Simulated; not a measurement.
**Co3Mo, magnetic orders**

Base system: Co₃Mo (space group P6_3/mmc, No. 194; a = 5.039 Å, c = 4.030 Å; weakly magnetic (sensitive to the mesh)).

Each order is relaxed in cell and atoms; arrows give the starting signs on the magnetic atoms.

Level of theory: PBEsol/PAW, no spin-orbit coupling.

```json
[
 {"case": "base", "shortest interatomic distance": "244.6 pm", "c/a ratio": "0.800"},
 {"case": "↑↑↑↓↓↓ start, q = (0, 0, 0), 8 atoms", "shortest interatomic distance": "244.6 pm", "c/a ratio": "0.800"},
 {"case": "non-magnetic", "shortest interatomic distance": "___", "c/a ratio": "0.799"},
 {"case": "↑↓↑↓↑↓ start, q = (0, 0, 0), 8 atoms", "shortest interatomic distance": "244.6 pm", "c/a ratio": "0.800"}
]
```

Problem. Complete the table.

Solution. 
- non-magnetic, shortest interatomic distance: 244.2 pm

The magnetic state is the one reached from the starting moments; the real material's order can differ, and small cells can't hold many antiferromagnetic ones. Whether these cells are dynamically stable was not tested. Seeded moments were not kept for ↑↑↑↓↓↓ start, q = (0, 0, 0), 8 atoms, the base and ↑↓↑↓↑↓ start, q = (0, 0, 0), 8 atoms. Spin-polarised in the final run: ↑↑↑↓↓↓ start, q = (0, 0, 0), 8 atoms, base and ↑↓↑↓↑↓ start, q = (0, 0, 0), 8 atoms; the other runs are not.
